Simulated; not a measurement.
Band offset of SrTiO3/KTaO3 (001) on KTaO3 by the potential line-up, from a (001) superlattice of 4 unit cells of SrTiO3 and 4 of KTaO3 (both in the cubic perovskite type), in-plane lattice that of KTaO3 strained by -2 %; the cell holds Sr4O24Ti4K4Ta4 (untilted, as the cell's symmetry holds it, where a distortion can lie lower). Offsets are the edge of KTaO3 less that of SrTiO3. The junction is polar: the planes of SrTiO3 are formally neutral, those of KTaO3 charged, and the cell's two interfaces (SrO on TaO2, KO on TiO2) are unlike. The layers can therefore hold fields and polar shifts of the ions, which the bulk cells behind the band edges lack. One line-up for the whole cell gives only a rough mean offset, not that of either interface, and the sign of a small offset isn't settled by it.

Methods: PBE (plane waves to 420 eV, PAW); HSE06 (plane waves to 420 eV, PAW). Geometries and values that name no level are of the first. No spin–orbit coupling; the runs are not spin-polarised. Its k-point mesh 9×9×1, Fermi–Dirac width 0.05 eV. HSE06 ran on meshes of its own (5×5×5); its edges and gaps are taken over the mesh and over extra points off it, mostly where PBE has its edges.

| quantity (eV) | SrTiO3 | KTaO3 |
|---|---|---|
| valence edge over the bulk's mean potential (HSE06) | 4.803 | 2.958 |
| conduction edge over the same (HSE06) | 8.068 | 6.484 |

In the superlattice the mean electrostatic potential energy in KTaO3 lies +1.577 eV against that in SrTiO3 (PBE).

Problem. Work out the mean offsets that this line-up gives.

Solution. Valence: 2.958 − (4.803) + (+1.577) = -0.27 eV. Conduction: 6.484 − (8.068) + (+1.577) = -0.01 eV.
